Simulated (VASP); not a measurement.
# SrCl2: stress against strain

SrCl2 (fluorite, Fm-3m, 29.066 Å³/atom and stress up to 0.07 GPa in the relaxed cell, cube axes along x, y and z) under a strain ε along a cube axis (axis z), the other axes held. PBE in VASP (plane waves, PAW), 480 eV, 8×8×8 Γ-centred mesh, Gaussian smearing 0.05 eV; ions are relaxed, or left where forces stay under 0.02 eV/Å, within the symmetry of each cell. Stress is positive for a compressed cell.

Here s stands for strain and y for stress zz.

```
strain (%)  stress zz (GPa)
----------  ---------------
-3.00                     ?
-1.50                  1.12
-1.00                  0.76
-0.50                  0.41
0.00                   0.07
0.50                  -0.26
1.00                  -0.59
1.50                  -0.90
```

Problem. Fit y against s with a straight line, and predict the withheld value at s = -3.00.

Solution. Means: s 0, y 0.087. About the means, the sum of products is -4.7150 and the sum of squares of s is 7.0000; the slope is their ratio. Least squares gives y = 0.087 - 0.6736·s. Residuals (row less fit): 0.023, -0.001, -0.014, -0.017, -0.010, -0.003, 0.023; standard error 0.018 (degrees of freedom: 5). The slope gives the elastic constant C11 = 67.4 ± 0.7 GPa (± standard error of the fit, which holds the terms cut off). At the withheld row, y = 0.087 - 0.6736 × (-3.0) = 2.108 GPa. The calculation gives 2.26 GPa, 0.152 GPa above the prediction (4.8 % of the range of y in the table). The row lies outside the fitted rows, so this is an extrapolation. From the scatter of the fitted rows alone, a prediction at this place has a standard error of 0.028 GPa, so the miss is 5.4 times that.

A polynomial of degree 2 through the 12 other runs of the series gives 2.25 there, so most of the miss is curvature that the fit leaves out. Rows are the converged runs of the series near zero and its far end, less any whose ions stayed unrelaxed beside relaxed ones; series whose fitted rows scatter by over a few per cent of the range, as at a crossing or softening among them, aren't shown in this form. Most that stay on the fit to the last digits aren't either.
